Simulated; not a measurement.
The reference is PtSe$_{2}$ in the CdI2 type structure (space group P-3m1, No. 164; a = 3.7385 Å, c = 4.6350 Å; layered; relaxed with 0.1 eV smearing).

Computed with PBEsol-D3(BJ)/PAW, no SOC.

For the base:

The pressure comes out as 0.0 GPa and the band gap is zero.

One thing is altered: an isotropic linear strain of +1.00 %, atoms relaxed at fixed cell.

Q: How does this affect the largest internal atomic displacement?

A: The largest internal atomic displacement amounts to 0.024 Å.

Q: What does the calculation give for the energy relative to the base after the change?

A: The energy rises by 5.1 meV/atom.

Q: How does this affect the pressure?

A: The pressure (mean of the normal stresses, compression positive) goes from zero to -2.8 GPa.

Q: Predict the new band gap.

A: The band gap is still zero.

Stability against distortions was not tested. The final runs are not spin-polarised.
